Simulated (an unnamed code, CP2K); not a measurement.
An unnamed-code input for a self-consistent single point of FeAs2 (P1, 6 atoms in the cell) (DFT, LDA (PW92), plane waves, PAW files made with PBE):

Unnamed-code input:
```yaml
crystal:
  lattice:
    - [5.246100, 0.000000, 0.000000]
    - [0.000000, 5.960220, 0.000000]
    - [0.000000, 0.000000, 2.873880]
  atoms:
    - { symbol: Fe, position: [0.004789, -0.004795, 0.002855] }
    - { symbol: Fe, position: [0.484005, 0.499740, 0.497243] }
    - { symbol: As, position: [0.186257, 0.362821, -0.016444] }
    - { symbol: As, position: [0.826840, 0.639876, 0.004105] }
    - { symbol: As, position: [0.674414, 0.146299, 0.493326] }
    - { symbol: As, position: [0.323695, 0.856058, 0.518916] }
basis:
  ecutwfc: 420.0
kpoints:
  mp_grid: { grid: [3, 3, 5] }
hamiltonian:
  xc: lda
  pseudopotentials: { kind: paw }
scf:
  occupations: { method: fermi_dirac, width: 0.01 }
output:
  forces: true
  eigenvalues: true
  stress: true
```

Question: Write the same calculation as an input for CP2K.

Answer: One input that does it (others would too):

```
&GLOBAL
  PROJECT run
  RUN_TYPE ENERGY_FORCE
  PRINT_LEVEL MEDIUM
&END GLOBAL
&FORCE_EVAL
  METHOD Quickstep
  STRESS_TENSOR ANALYTICAL
  &DFT
    BASIS_SET_FILE_NAME BASIS_MOLOPT
    POTENTIAL_FILE_NAME GTH_POTENTIALS
    &QS
      METHOD GPW
      EPS_DEFAULT 1E-10
    &END QS
    &MGRID
      CUTOFF 600
      REL_CUTOFF 60
      NGRIDS 5
    &END MGRID
    &SCF
      SCF_GUESS ATOMIC
      EPS_SCF 1E-7
      MAX_SCF 100
      ADDED_MOS 9
      &DIAGONALIZATION
        ALGORITHM STANDARD
      &END DIAGONALIZATION
      &MIXING
        METHOD BROYDEN_MIXING
        ALPHA 0.2
        NBUFFER 8
        BETA 1
      &END MIXING
      &SMEAR ON
        METHOD FERMI_DIRAC
        ELECTRONIC_TEMPERATURE [K] 116.05
      &END SMEAR
    &END SCF
    &KPOINTS
      SCHEME MONKHORST-PACK 3 3 5
    &END KPOINTS
    &XC
      &XC_FUNCTIONAL PADE
      &END XC_FUNCTIONAL
    &END XC
    &PRINT
      &MO
        EIGENVALUES T
        OCCUPATION_NUMBERS T
        NDIGITS 8
        FILENAME mo
        &EACH
          QS_SCF 0
        &END EACH
        ADD_LAST NUMERIC
      &END MO
      &MULLIKEN ON
      &END MULLIKEN
    &END PRINT
  &END DFT
  &SUBSYS
    &CELL
      ABC 5.24610000 5.96022000 2.87388000
      ALPHA_BETA_GAMMA 90.00000000 90.00000000 90.00000000
      PERIODIC XYZ
    &END CELL
    &COORD
      Fe       0.02512357    -0.02857925     0.00820493
      Fe       2.53913863     2.97856034     1.42901671
      As       0.97712285     2.16249298    -0.04725808
      As       4.33768532     3.81380173     0.01179728
      As       3.53804329     0.87197423     1.41775972
      As       1.69813634     5.10229401     1.49130231
    &END COORD
    &KIND Fe
      BASIS_SET DZVP-MOLOPT-SR-GTH
      POTENTIAL GTH-PADE-q16
    &END KIND
    &KIND As
      BASIS_SET DZVP-MOLOPT-SR-GTH
      POTENTIAL GTH-PADE-q5
    &END KIND
  &END SUBSYS
  &PRINT
    &FORCES ON
    &END FORCES
    &STRESS_TENSOR ON
    &END STRESS_TENSOR
  &END PRINT
&END FORCE_EVAL
```

Basis, cutoffs, solver keys and any potentials are the target program's own. This input uses DFT LDA (Pade form), GPW, DZVP-MOLOPT-SR-GTH basis, GTH-PADE potentials (GTH_POTENTIALS). LDA parametrisations can differ slightly between programs.

The starting cell comes from a database of computed structures (which also holds hypothetical and non-ambient phases and stackings), without a prior relaxation at this level. Its atoms were displaced at random from the sites of space group no. 58.
